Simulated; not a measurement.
DFT, r2SCAN, plane waves, its soft PAW files of 3 December: Tl, long cell, atoms displaced (from the phase in space group 194, mp-972373) (Tl8), 8 atoms. Basis and mesh were picked for this test and aren't claimed converged.

| Quantity | Result |
|---|---|
| cell | 3.51, 3.51, 22.53 Å; 90, 90, 120° |
| distance to the nearest atom | 3.33 to 3.46 Å |
| task | single point |
| k mesh | 6×6×1 |
| hamiltonian.xc | r2scan |
| kind of files | paw |
| scf.occupations.method | fermi_dirac |
| scf.occupations.width | 0.2 eV |
| output.forces | true |
| binding of workers (--pin) | off |
| k-point pools (--kpoint-pools) | 1 |
| memory maximum (--max-ram) | 8GiB |
| accuracy | medium (default) |
| basis.precision | auto (default) |
| basis.xc_grid | 4 (default) |
| scf.eigensolver.kind | auto (default) |
| scf.convergence.dr2_threshold | 2.40211e-07 (default) |
| scf.lower_state_search | light (default) |
| k-points after symmetry | 20 |
| bands at the start | 63 |
| electrons | 104 |
| plane waves at Γ | 6143 |
| cutoff (eV) | 500 |
| FFT grid | 27×27×180 |
| symmetry operations | 1 |

Settings of this run: scf.mixing.algorithm = anderson, scf.mixing.preconditioner = auto, scf.mixing.ndim = 1, scf.algorithm = auto; 4 threads.

| iteration | dr2 (eV) | Hψ |
|---|---|---|
| 1 | 1.81e-1 | 6004 |
| 2 | 7.34e-2 | 1260 |
| 3 | 3.42e-2 | 1260 |
| 4 | 1.64e-2 | 1260 |
| 5 | 8.09e-3 | 1260 |
| 6 | 4.05e-3 | 1260 |
| 7 | 2.05e-3 | 1260 |
| 8 | 1.05e-3 | 1260 |
| 9 | 5.43e-4 | 1260 |
| 10 | 2.83e-4 | 1260 |
| 11 | 1.49e-4 | 1260 |
| 12 | 7.89e-5 | 1260 |
| 13 | 4.21e-5 | 1260 |
| 14 | 2.27e-5 | 1260 |
| 15 | 1.23e-5 | 1260 |
| 16 | 6.74e-6 | 1260 |
| 17 | 3.72e-6 | 1260 |
| 18 | 2.07e-6 | 1260 |
| 19 | 1.16e-6 | 1260 |
| 20 | 6.59e-7 | 1260 |
| 21 | 3.77e-7 | 1260 |
| 22 | 2.16e-7 | 3477 |

It converged after 22 SCF iterations.

Problem. The cycle is slow. Which setting should be changed?

Solution. This is not unique; one that fits is scf.mixing.ndim = not set (8 SCF iterations) or scf.mixing.ndim = 16 (8 SCF iterations) or scf.mixing.ndim = 4 (9 SCF iterations), all else kept. In that run the program took: scf.eigensolver.kind band_cg, --slots 4. The first change moves the result by: energy under 0.001 meV/atom, forces (largest component) 0.0100 meV/Å. Counts are of single runs.

Keys are those of the program.
